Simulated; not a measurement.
```
CELL_PARAMETERS angstrom
      3.05649     0.00000     0.00000
     -1.52824     2.64700     0.00000
      0.00000     0.00000    24.97454
ATOMIC_POSITIONS crystal
  Li 0.00000 0.00000 0.00003
  Li 0.33333 0.66667 0.10006
  Li 0.66667 0.33333 0.20004
  Li 0.00000 0.00000 0.30002
  Li 0.33333 0.66667 0.40000
  Li 0.66667 0.33333 0.49998
  Li 0.00000 0.00000 0.59996
  Li 0.33333 0.66667 0.69994
  Li 0.66667 0.33333 0.79997
  Li 0.33333 0.66667 0.90000
```

Computed with PBE (plane waves to 420 eV, PAW). Spin–orbit coupling is left out. Its k-point mesh 27×27×5, Fermi–Dirac width 0.1 eV.

Task: This stack holds a planar fault. Which, and at what energy?

Result: 1 × extrinsic fault in 3C of Li (in a parent form that need not be the stable one), layers hccccccchc; about 0 mJ/m² each.
